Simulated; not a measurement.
## Point defect Al interstitial in corundum

These are PBE, PAW (plane waves to 420 eV) values and carry that method's errors. The supercell holds 120 host sites (2×2×1 repeats of the unit cell), with a 2×2×2 Γ-centred k-point sampling for the final energies. Site at the start: void with 3O nearest, no. 2. Energies of charged states are corrected for periodic images (point charge plus alignment at distant sites). Dielectric constants: PBE linear response of the host. Host gap at this level: 5.85 eV. These values are not converged in cell size to better than tenths of an eV. Levels are measured in PBE's own, too narrow, gap. Spin–orbit coupling is left out. Each state is the lowest found from its start.

Formation energies E_f are given with the Fermi level at the valence-band maximum. Chemical conditions: Al-rich (Δμ(Al) = 0.00 eV; only phases computed here count, gases as isolated molecules at 0 K); O-rich (Δμ(Al) = -7.45 eV; only phases computed here count, gases as isolated molecules at 0 K). Reference phases: Al: fcc Al.

The name describes the start; the neighbours show where the added atom ended.

| charge | moment (μB) | point group | largest move off a lattice site (Å) | neighbours of the added atom at the end (Å) | image correction with alignment (eV) | E_f, Al-rich (eV) | E_f, O-rich (eV) |
|---|---|---|---|---|---|---|---|
| +3 | not spin-polarised | C3i | 0.40 | O 1.88, O 1.88, O 1.88, O 1.88, O 1.88, O 1.88 | 1.96 | -5.65 | 1.80 |
| +2* | quenched | C3i | 0.40 | O 1.88, O 1.88, O 1.88, O 1.88, O 1.88, O 1.88 | – | – | – |
| +1* | not spin-polarised | C3i | 0.41 | O 1.91, O 1.91, O 1.91, O 1.91, O 1.91, O 1.91 | – | – | – |
| 0* | quenched | C3 | 0.52 | O 1.98, O 1.98, O 1.98, O 2.13, O 2.13, O 2.13, Al 2.20 | – | – | – |

* At this level the carrier isn't localised at the defect: at charge +2 electrons occupy the conduction band; at charge +1 electrons occupy the conduction band; at charge 0 electrons occupy the conduction band. Such a state is shallow or no state of the defect, and this cell gives it no level.

Point groups are those of the whole cell at tolerances of 0.03 and 0.1 Å ("near" where only the looser one holds); none is given for unsettled states.

Starting moments that weren't kept: charge +2 began with 1 μB and ended with 0.0; charge 0 began with 1 μB and ended with 0.0.

No other site or start that was run ended lower by more than 0.1 eV.

Flagged in the runs: a doubtful potential alignment, a host whose relaxation on this sampling wasn't shown to rest, a strain field that reaches the edge of the cell.
